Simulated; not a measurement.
Input:

End structure of the (100) surface of rock-salt TaC, Mg on all Ta sites of the second plane (bottom of the slab: a bare face, its two planes held):

```
CELL_PARAMETERS angstrom
      3.16473     0.00000     0.00000
      0.00000     3.16473     0.00000
      0.00000     0.00000    27.00000
ATOMIC_POSITIONS crystal
  C  0.00000 0.00000 0.29924
  Ta 0.50000 0.50000 0.29924
  C  0.50000 0.50000 0.38212
  Ta 0.00000 0.00000 0.38212
  C  0.00000 0.00000 0.46564
  Ta 0.50000 0.50000 0.46586
  C  0.50000 0.50000 0.54631
  Ta 0.00000 0.00000 0.55548
  C  0.00000 0.00000 0.63198
  Mg 0.50000 0.50000 0.63150
  C  0.50000 0.50000 0.71721
  Ta 0.00000 0.00000 0.70813
```

Set-up: 12 atoms, 10.8 Å thick at the start; mesh 12x12x1; 0.1 eV smearing; dipole correction on; single point; on the structure that PBE left under its start's symmetry; no spin, no spin-orbit, no U. In PBE it is, or lies within 0.01 eV a 1x1 cell of, the lowest of the 2 structures of its composition computed so far; larger cells were not tried.

**Question.** What work function of the top face does r2SCAN, at the PBE geometry give?

**Answer.** 4.51 eV
